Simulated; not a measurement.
Checking a run of the unnamed code on CdS (P1, 2 atoms in the cell). The aim is a self-consistent single point with DFT, PBE, plane waves, PAW files.

Cell that was meant: a = 4.1620 Å, b = 4.1620 Å, c = 4.1620 Å, α = 60.00°, β = 60.00°, γ = 60.00°.

Part of the input:

Unnamed-code input:
```yaml
    - { symbol: Cd, position: [0.00571300, -0.00204100, -0.00100000] }
    - { symbol: S, position: [0.24428700, 0.25204100, 0.25100000] }
basis:
  ecutwfc: 210.0
kpoints:
  mp_grid: { grid: [7, 7, 7], shift: [0.5, 0.5, 0.5] }
hamiltonian:
```

Log, with long lists cut:

```
   [... lines left out ...]
Symmetry: 1 space group operations
Space group: P1 (ITA 1), of the structure as read, at distance tolerance 3.7e-5 Å
k-points: 172 of 343 (time reversal used)
Initial density: superposition of atomic densities (chi_scale 0.1, normalization cell, long waves kept (reshape's long-wave potential 0.00 eV rms))
Initial wavefunctions: pseudopotential atomic-orbital guess
Eigensolver: davidson
Functional: x = pbe(κ = 0.804, μ = 0.2195149727645171), c = pbe(β = 0.06672455060314922)
SCF iter   1: F=—  HF=-9152.515662 eV  |F-HF|=—  |Δ(HF+E_count)|=         —  Δρ=5.18e-2  dr2=6.35e-1  ethr=3.10e-3  ⟨swp⟩=4.3  Hψ=12244  notcnv=0  defer=336
all-band conjugate gradients solve this SCF's bands
preconditioner: auto → none
SCF iter   2: F=—  HF=-9152.272842 eV  |F-HF|=—  |Δ(HF+E_count)|=   2.43e-1  Δρ=1.95e-2  dr2=1.15e-1  ethr=2.44e-3  ⟨swp⟩=2.0  Hψ=6028  notcnv=0  defer=336
   [... lines left out ...]
SCF iter   5: F=—  HF=-9152.254043 eV  |F-HF|=—  |Δ(HF+E_count)|=   1.08e-4  Δρ=3.78e-4  dr2=4.60e-5  ethr=2.56e-6  ⟨swp⟩=2.0  Hψ=4816  notcnv=0  defer=344
SCF iter   6: F=—  HF=-9152.253581 eV  |F-HF|=—  |Δ(HF+E_count)|=   4.62e-4  Δρ=4.89e-5  dr2=7.81e-7  ethr=1.77e-7  ⟨swp⟩=2.0  Hψ=3440  notcnv=0  defer=44
SCF iter   7: F=-9152.253581 eV  HF=-9152.253581 eV  |F-HF|=1.20e-9  |Δ(HF+E_count)|=   3.16e-7  Δρ=5.28e-6  dr2=1.00e-8  ethr=3.85e-10  ⟨swp⟩=6.4  Hψ=13242  notcnv=0
SCF 1 converged in 7 iterations: F = -9152.253581 eV  dr2 = 1.00e-8
Free energy (F): -9152.253581 eV
Internal energy: -9152.253581 eV  (E = F + TS)
E sigma→0 (E₀):  -9152.253581 eV
Fermi energy:    6.461327 eV
--- Forces (eV/Å), atoms counted from 1 ---
  atom   1  Cd     0.06848924    -0.11455572    -0.08562933
  atom   2  S     -0.06848590     0.11454934     0.08562474
--- Stress (GPa, compression-positive) ---
        1.372986       0.311754       0.426744
        0.311754       1.362183      -0.320133
        0.426744      -0.320133       1.369821
  P = ⅓ Tr σ = 1.3683 GPa (13.683 kbar)
  The stress holds the Pulay correction. Without it, at fixed plane waves, as pw.x and ABINIT print it: P = -98.7519 GPa
```

Problem. Can these results be used? Check the input.

Solution. The run is not sound. The fault is a basis or grid far too coarse for these potentials. The error of an incomplete plane-wave basis or grid does not cancel at such settings. To fix it, restore the cutoff that the potentials need and check convergence. The run converged in 7 iterations without an error; against the sound input the free energy rises by 2.82 eV/atom, the pressure goes from 1.21 to 1.37 GPa, the largest force goes from 0.168 to 0.159 eV/Å and the gap on the mesh goes from 1.502 to 1.620 eV. At a fixed set of plane waves, without the program's Pulay estimate, the pressure is -98.75 GPa against 1.18 GPa.

An input that runs soundly differs in these lines (not the only fix; some lines may just follow from the change or write a value another way):
```diff
-  ecutwfc: 210.0
+  ecutwfc: 420.0
```

With that input, the run converged in 7 iterations: free energy E − TS (on the zero of these files) -9157.8930 eV; top of the valence band (on the code's own zero) 6.50 eV; gap on the k-point mesh 1.50 eV; pressure 1.21 GPa; largest force (vector length) 0.168 eV/Å (DFT, PBE, plane waves, PAW files).

On the sound input: the starting cell comes from a database of computed structures (which also holds hypothetical and non-ambient phases and stackings), without a prior relaxation at this level. Its atoms were displaced at random from the sites of space group no. 216. The unnamed code's pressure includes its estimate of the finite-basis (Pulay) stress. The shifted mesh does not hold Γ, so a gap read on it misses any band edge there.
